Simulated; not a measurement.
Starting geometry of a relaxation of a model of amorphous Al$_{30}$O$_{33}$N$_{8}$, as a machine-learned potential (CHGNet) and a short ab initio anneal left it, thermal displacements included (the thermostat lags, so the frame can be far hotter than the set 300 K). It is a model cell: composition and starting density were chosen by hand, and all elements were melted together.

```xyz
71
Lattice="9.4424 0.0000 0.0000 0.0000 9.4424 0.0000 0.0000 0.0000 9.4424" Properties=species:S:1:pos:R:3 pbc="T T T"
Al     8.6002     9.3226     9.0838
Al     1.1774     5.0738     6.2057
Al     8.9329     4.8952     8.5480
Al     2.0268     1.5251     1.1379
Al     8.4013     2.3831     1.0202
Al     5.1657     6.2260     7.5195
Al     3.9878     6.1691     4.8525
Al     1.4902     2.1748     5.4752
Al     2.0684     6.3150     8.9814
Al     3.7219     8.8388     6.3623
Al     6.8838     4.1633     5.9514
Al     5.9155     0.6216     1.8914
Al     2.0474     7.8089     2.4691
Al     7.9292     0.9488     6.1942
Al     6.0717     8.2434     4.4366
Al     6.3454     5.3638     3.0407
Al     8.7015     9.1854     3.9084
Al     6.5788     2.3911     8.4609
Al     3.7306     4.0842     7.1528
Al     0.9369     6.7374     4.3603
Al     3.6511     1.6425     7.8587
Al     8.1232     7.2884     6.9214
Al     6.1040     8.9396     8.6886
Al     8.7371     6.8439     1.5444
Al     9.0109     3.8013     3.9861
Al     3.4066     8.9156     0.4909
Al     4.2424     4.0129     0.3633
Al     3.4429     0.8168     3.6975
Al     1.2673     8.3150     6.8349
Al     3.6196     3.1644     2.6632
O      6.8764     9.3609     3.3165
O      4.4502     0.1879     7.7267
O      5.1455     9.1238     0.6075
O      0.3343     6.4283     0.1455
O      0.2232     1.1559     0.5096
O      9.1053     2.5762     2.8044
O      4.6456     1.8781     2.6210
O      6.4619     7.3064     8.0343
O      1.1215     4.7231     8.0404
O      7.2060     4.1517     4.2880
O      5.6200     6.6223     3.9568
O      2.6777     0.9481     9.0730
O      2.9081     5.1339     5.9850
O      4.9554     4.4750     2.1318
O      7.7535     5.6263     2.1907
O      2.7602     2.5847     6.7385
O      2.6389     2.5163     4.1450
O      4.6080     9.2970     4.8135
O      7.4434     8.4868     5.6137
O      4.5707     7.2631     6.2513
O      0.0724     3.3767     5.6912
O      0.7226     5.0412     3.8525
O      7.7323     5.2825     7.0727
O      2.3269     0.3038     6.0749
O      2.9179     7.2404     0.8962
O      2.7233     3.1462     1.1433
O      7.9863     3.5270     9.0979
O      7.1325     0.6987     7.8215
O      9.0209     8.8442     7.5080
O      7.8907     8.0667     0.6285
O      6.9924     2.5743     6.6773
O      2.4228     8.1052     8.1336
O      5.2453     4.7754     6.3435
N      0.2795     6.7302     6.2506
N      9.4247     7.6491     3.2319
N      6.8625     1.6247     0.6668
N      3.8738     5.4900     8.6233
N      4.7682     2.9093     8.4561
N      2.7000     7.2028     4.0515
N      2.5675     0.1252     2.3649
N      0.0207     0.7061     5.2330
```

Computed with PBE, scalar-relativistic without spin-orbit coupling (plane waves to 420 eV, PAW). Sampling: the zone centre alone; Fermi-Dirac width 0.02 eV; no spin polarisation. The cell is held.

Cut-offs for bonds: Al-Al 2.66 Å, Al-O 2.24 Å, Al-N 2.28 Å, O-O 1.58 Å, O-N 1.64 Å, N-N 1.70 Å. Two cations that share two anions don't count as bonded, nor two that share one unless they lie closer than Al-Al 2.59 Å.

Task: What does the relaxation do?

Result: The energy falls by 180 meV/atom in 16 steps, and the largest force component goes from 4.25 to 0.027 eV/Å. The calculation finished and met its thresholds. Stress components of up to 7.3 GPa stay. Mean coordination at one set of cut-offs (metal atoms count anions alone where O, N, F or Cl are present): Al 4.20 to 4.23, O 2.94 to 2.97, N 3.62 to 3.62.

Task: Which 12 atoms move most, and how (Å, apart from the cell's own change and a common shift)?

Result: 
| atom | dx | dy | dz |
|---|---|---|---|
| O59 | 0.61 | 1.26 | 0.28 |
| O36 | 0.11 | 0.95 | -0.28 |
| O52 | -0.38 | 0.36 | 0.79 |
| O49 | -0.13 | -0.58 | -0.47 |
| N64 | -0.04 | 0.73 | 0.16 |
| O45 | -0.57 | 0.38 | -0.28 |
| Al1 | -0.05 | 0.62 | 0.22 |
| Al14 | 0.45 | 0.26 | 0.33 |
| Al29 | -0.08 | 0.42 | 0.39 |
| Al20 | -0.24 | 0.38 | 0.29 |
| O47 | 0.15 | -0.49 | -0.10 |
| O51 | 0.47 | -0.17 | -0.09 |
